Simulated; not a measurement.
System: chalcopyrite LiInTe2. Method: PBEsol (plane waves, PAW).

Run with plane-wave cutoff 520 eV, 8×8×8 k mesh, Fermi–Dirac smearing 0.01 eV, scalar-relativistic PAW data made under PBE.

Equation-of-state points:

| V (Å³/atom) | E − E_lowest (meV/atom) | P (GPa) |
|---|---|---|
| 31.096 | 4.50 | 1.157 |
| 31.743 | 1.08 | 0.545 |
| 32.391 | 0.00 | 0.000 |
| 33.039 | 1.00 | -0.487 |
| 33.687 | 3.87 | -0.925 |

Task: Estimate the bulk modulus and its pressure derivative from these points.

Result: V0 = 32.391 Å³/atom, B0 = 25.8 GPa, B′ = 4.6 (fit to the energies at full precision).

Shape and atoms are relaxed at each volume.

Measured, for comparison: equilibrium volume per atom 31.88 Å³/atom (temperature not stated, no zero-point or thermal correction, from a published cell, temperature and pressure not stated; as tabulated in Ma and Brik (2014), arXiv:1410.7489). Computed less measured: equilibrium volume per atom +1.6 %.

Spin–orbit coupling is not included.

Static lattice: no zero-point or thermal effects.

It cost very roughly 70 core-minutes of CPU time.
